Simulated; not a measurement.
A run: CaTiO3 with a change (Ca → Sr); PBE, scalar-relativistic without spin-orbit coupling, earlier PAW set.

Input:

Input:
```yaml
crystal:
  lattice:
    - [3.9365146501, 0, 0]
    - [0, 3.9365146501, 0]
    - [0, 0, 3.9365146501]
  atoms:
    - { symbol: Sr, position: [0, 0, 0] }
    - { symbol: Ti, position: [0.5, 0.5, 0.5] }
    - { symbol: O, position: [0, 0.5, 0.5] }
    - { symbol: O, position: [0.5, 0.5, 0] }
    - { symbol: O, position: [0.5, 0, 0.5] }
basis: { ecutwfc: 420, ecutrho_ratio: 4, xc_grid: 2, fft_grid_basis: typed }
kpoints: { mp_grid: { grid: [8, 8, 8] } }
hamiltonian:
  xc: pbe
  dispersion: none
  pseudopotentials: { paw: { folder: ./paw }, kind: paw }
scf: { occupations: { method: fermi_dirac, width: 0.05 }, convergence: { dr2_threshold: 0.0000000005 } }
output: { forces: true, stress: true }
checkpoint: { write: state.ck, write_every: 1000 }
```

Output (explanatory and most iteration lines left out):

```
Pseudopotential: Sr, paw, valence charge 10
Pseudopotential: Ti, paw, valence charge 12
Pseudopotential: O, paw, valence charge 6
Crystal: 5 atoms, lattice volume = 61.001 Å³
Basis set: ecut = 420 eV, 1213 PW (Γ), exchange–correlation on 54×54×54 points (8 copies of the dense FFT grid, shifted against one another)
Bands: 25, of which v1, the nominal top of the filled ones, is band 20 counted from 1 (19 counted from 0)
Symmetry: 48 space group operations
Space group: Pm-3m (ITA 221), of the structure as read, at distance tolerance 3.9e-5 Å
k-points: 35 of 512
Functional: x = pbe(κ = 0.804, μ = 0.2195149727645171), c = pbe(β = 0.06672455060314922)
SCF iter   1: F=—  HF=-7754.663931 eV  |F-HF|=—  |Δ(HF+E_count)|=         —  Δρ=4.93e-2  dr2=1.42e0  ethr=3.10e-3  ⟨swp⟩=7.5  Hψ=4481  notcnv=0
SCF iter   2: F=—  HF=-7754.550876 eV  |F-HF|=—  |Δ(HF+E_count)|=   1.13e-1  Δρ=2.83e-2  dr2=5.44e-1  ethr=3.10e-3  ⟨swp⟩=2.1  Hψ=1306  notcnv=0  defer=29
SCF 1 converged in 10 iterations: F = -7754.517552 eV  dr2 = 6.59e-11
SCF converged after 10 iterations
Free energy (F): -7754.517552 eV
Internal energy: -7754.517552 eV  (E = F + TS)
E sigma→0 (E₀):  -7754.517552 eV
Fermi energy:    10.566895 eV
--- Forces (eV/Å), atoms counted from 1 ---
  atom   1  Sr    -0.00000000     0.00000000     0.00000000
  atom   2  Ti     0.00000000    -0.00000000    -0.00000000
  atom   3  O      0.00000000    -0.00000000    -0.00000000
  atom   4  O      0.00000000    -0.00000000     0.00000000
  atom   5  O      0.00000000    -0.00000000    -0.00000000
--- Stress (GPa, compression-positive) ---
        0.004999       0.000000       0.000000
        0.000000       0.004999       0.000000
        0.000000       0.000000       0.004999
  P = ⅓ Tr σ = 0.0050 GPa (0.050 kbar)
```

Stability against distortions was not tested. The final runs are not spin-polarised. The cell was made from CaTiO3 by this change: Ca → Sr. Many cubic perovskites are stable only at high temperature; tilts and polar distortions were not tested.
